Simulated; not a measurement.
# PbTiO$_{3}$ (space group P4mm, No. 99)

```cif
data_O3PbTi
_chemical_formula_sum 'Ti1 Pb1 O3'
_space_group_name_H-M_alt 'P 1'
_space_group_IT_number 1
_cell_length_a 3.83906
_cell_length_b 3.83906
_cell_length_c 4.78149
_cell_angle_alpha 90.000
_cell_angle_beta 90.000
_cell_angle_gamma 90.000
loop_
_space_group_symop_operation_xyz
  'x, y, z'
loop_
_atom_site_label
_atom_site_type_symbol
_atom_site_fract_x
_atom_site_fract_y
_atom_site_fract_z
_atom_site_occupancy
Ti1 Ti 0.50000 0.50000 0.48107 1
Pb1 Pb 0.00000 0.00000 0.04008 1
O1 O 0.50000 0.50000 0.84497 1
O2 O 0.50000 0.00000 0.36994 1
O3 O 0.00000 0.50000 0.36994 1
```

Method: PBE/PAW, no spin-orbit coupling. Settings: 9×9×7 k-points, 0.05 eV Fermi–Dirac smearing.

The volume per atom comes out as 14.09 Å³ and the density comes out as 7.14 g/cm³. The band gap is 1.97 eV, indirect, X → Z, the lowest conduction-band minima above the VBM is Z (0, 0, 1/2) 1.97 eV; M (1/2, 1/2, 0) 2.82 eV; X (0, 1/2, 0) 2.89 eV; A (1/2, 1/2, 1/2) 2.98 eV and the total energy comes out as -3222.511 eV/atom (σ→0; compares only within this code and set-up).

With Pb present, leaving out spin-orbit coupling can change the band edges. Stability against distortions was not tested. The final runs are not spin-polarised.
